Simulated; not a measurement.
An input (PBE-D3(BJ), no spin-orbit coupling):

Input:
```yaml
crystal:
  lattice:
    - [3.837095385, 0, 0]
    - [0, 4.0005556484, 0]
    - [0, 0, 4.7586134464]
  atoms:
    - { symbol: Sn, position: [0.5, 0, 0.2434392281] }
    - { symbol: Sn, position: [0, 0.5, 0.7565607719] }
    - { symbol: O, position: [0, 0, 0] }
    - { symbol: O, position: [0.5, 0.5, 0] }
basis: { ecutwfc: 420, ecutrho_ratio: 4, xc_grid: 2, fft_grid_basis: typed }
kpoints: { mp_grid: { grid: [12, 12, 10] } }
hamiltonian:
  xc: pbe
  dispersion: d3bj
  pseudopotentials: { kind: paw }
scf: { occupations: { method: fermi_dirac, width: 0.05 }, convergence: { dr2_threshold: 0.0000000004 } }
relax: { f_tol: 0.005, max_steps: 50 }
output: { forces: true, stress: true }
checkpoint: { write: state.ck, write_every: 1000 }
```

### Question
Which set-up lines will the program print for symmetry, k-points, plane waves at Γ and bands?

### Answer
Space group Pmmn (ITA 59) with 8 operations, k-points 294 of 1440, 1431 plane waves at Γ, 24 bands.

### Question
And the final pressure?

### Answer
-2.44 GPa (compression positive).

The cell is tetragonal SnO (P4/nmm) stretched by 4.3% along y, with the other cell strains held at zero; only the atoms relaxed. The negative pressure reflects this stretch. The relaxation kept the symmetry of its starting cell; stability was not tested.
